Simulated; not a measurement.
Base system: AlN in the zinc blende structure (space group F-43m, No. 216; a = 4.3698 Å).

The other end (x = 1) is GaN in the zinc blende structure (space group F-43m, No. 216): 11.37 Å³/atom, gap 2.17 eV; this end may not be an ambient phase.

Method: r2SCAN, scalar-relativistic without spin-orbit coupling.

Before the change:

* **Band gap**: 3.94 eV
* **Volume per atom**: 10.43 Å³
* **Electron mass**: 0.51 mₑ along k, 0.33 mₑ across (at X)

The change: a fraction x = 0.75 of the Al sites is given to Ga, ordered in a cell of 8 atoms (starting symmetry R3m) and fully relaxed.

Starting cell:

```xyz
8
Lattice="-2.2333 0.0000 -2.2333 -2.2333 2.2333 0.0000 4.4665 6.6998 -6.6998" Properties=species:S:1:pos:R:3 pbc="T T T"
N     -3.3499     3.3499    -3.3499
N      1.1166     3.3499    -3.3499
N      1.1166     5.5831    -5.5831
N      1.1166     7.8164    -7.8164
Ga     0.0000     0.0000     0.0000
Ga     0.0000     2.2333    -2.2333
Al     0.0000     4.4665    -4.4665
Ga     0.0000     6.6998    -6.6998
```

**Question.** What happens to the band gap, volume per atom, gap character and electron mass?

**Answer.** The band gap shrinks by 1.325 eV (3.94 eV → 2.62 eV); the volume per atom rises by 0.71 Å³, from 10.43 Å³ to 11.14 Å³; the gap character (in this cell's own zone, which can be folded) amounts to direct at Γ; the electron mass becomes 0.21 mₑ along c, 0.20 mₑ across (at Γ) (base: 0.51 mₑ along k, 0.33 mₑ across (at X)).

These are small ordered cells, not random alloys; other orderings at the same x differ. Effective masses come from finite differences of ±0.01 Å⁻¹. Along k means along the line from Γ to the band edge. Whether these cells are dynamically stable was not tested. This is not the structure that AlN has at room temperature and ambient pressure. This is not the structure that GaN has at room temperature and ambient pressure. k-point labels follow each cell's own Brillouin zone.
